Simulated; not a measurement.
Step by step: formation energy of Cu_i in Cu3N (Pm-3m)

Consider the formation energy of Cu_i in Cu3N (Pm-3m). Reaction: 8 Cu3N (Pm-3m) + Cu (fcc) → cell A.

A: a supercell of 32 sites of Cu3N (Pm-3m) with Cu off the lattice sites (12 Cu at 2.66 Å); spin state with PBE: run without spin.

The program with PAW potentials; structures come from PBE relaxations, nuclei static, no net charge. The program runs with its PAW set soft_1. Other levels take these structures. The lattices are those relaxed with PBE, so at other levels the solids can be strained, which adds to the spread. Larger cells are relaxed from a start prepared with the learned potential CHGNet, on a coarser mesh till forces fall under 0.03 eV/Å, which some starts already meet. A dispersion term (D3(BJ), or D4 for r2SCAN) was computed beside these levels and is taken off wherever the name lacks it. Space groups of crystals are read within 0.01 Å. No Hubbard U is applied. Mesh and cell size may move defect energies by 0.1 eV or more. The value holds for the reservoirs listed; other chemical potentials shift it. Cell A has symmetry Pm-3m within 0.02 Å and got no random move, so less symmetric positions, which may lie lower, weren't tried.

Total energies of the cells in eV, at zero smearing width. They compare only within one column; the weights balance every element.

```csv
cell,atoms,weight,PBE,PBEsol
A: Cu3N:Cu_i,33,+1,-168691.83908,-167737.95582
Cu3N (Pm-3m),32,−1,-162066.84092,-161149.09650
Cu (fcc),1,−1,-6625.18400,-6588.76334
```

PBE: (-168691.83908) − (-162066.84092) − (-6625.18400) = 0.186 eV.

PBEsol: (-167737.95582) − (-161149.09650) − (-6588.76334) = -0.096 eV.
